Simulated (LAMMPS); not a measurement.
MD of ZnS (zinc blende) at zero pressure, 4096 atoms, as a crystal; each row is its own run.

Model: classical MD, pair style sw, file CdTeZnSeHgS0.sw; code LAMMPS.

| T (K) | enthalpy (eV/atom) |
|---|---|
| 200 | -3.0292 |
| 300 | -3.0039 |
| 900 | -2.8478 |
| 1500 | -2.6834 |
| 1800 | -2.5991 |
| 2100 | -2.5087 |
| 2400 | -2.4101 |

**Question.** Fit a straight line, y = a + b x, to these rows (x is the first column, y the second) and predict the run at x = 1200.

**Answer.** Least squares gives a = -3.0914 and b = 0.0002780. At x = 1200 the fit predicts -2.7578 eV/atom. The run itself gave -2.7678 ± 0.0002 eV/atom, so the fit is 10 meV/atom high.

Caution (rows 1500; 1800; 2100; 2400): in nature zinc blende ZnS gives way to wurtzite on heating, below these temperatures, and short runs keep a crystal in its starting form.

Caution (row 2400): this crystal lies over the melting point of about 2210 K that CdTeZnSeHgS0.sw gives, so it is superheated.
